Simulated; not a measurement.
Functionals compared on a constructed model of the (0001) surface of wurtzite GaN, Ga-terminated, 2x2 Si adatom at H3 (bottom of the slab: 3 H on 4 bottom sites), in the program (plane waves, PAW). The structure was relaxed with PBE; the other rows are single points on it. Cutoff 420 eV (500 eV for r2SCAN).

Set-up: 44 atoms, 13.8 Å thick at the start with caps and adatoms (thin: gaps and levels are the slab's own); mesh 4x4x1; 0.025 eV smearing; dipole correction on; 8 atoms held, the rest relaxed; symmetry of the start imposed; spin-polarised, ending with about 1.0 μB a cell; orders that need a larger cell were not tried, no spin-orbit, no U. In PBE it is, or lies within 0.01 eV a 1x1 cell of, the lowest of the 2 structures of its composition computed so far; subsurface sites and larger cells were not tried. These notes are the PBE run's. r2SCAN: The program's check for a lower electronic state was not made.

| functional | gap of the slab on its k-mesh (eV) | highest filled level below the top vacuum level (eV) | magnetic moment of the cell (μB) | rough cost of the single point |
|---|---|---|---|---|
| PBE | 0.26 | 5.15 | 1.00 | – |
| r2SCAN | … | … | 1.00 | around 10 core-minutes (rough) |

Problem. Fill in the missing entries.

Solution. 
- r2SCAN, gap of the slab on its k-mesh (eV): 0.77
- r2SCAN, highest filled level below the top vacuum level (eV): 5.47

The program is an electronic-structure code.
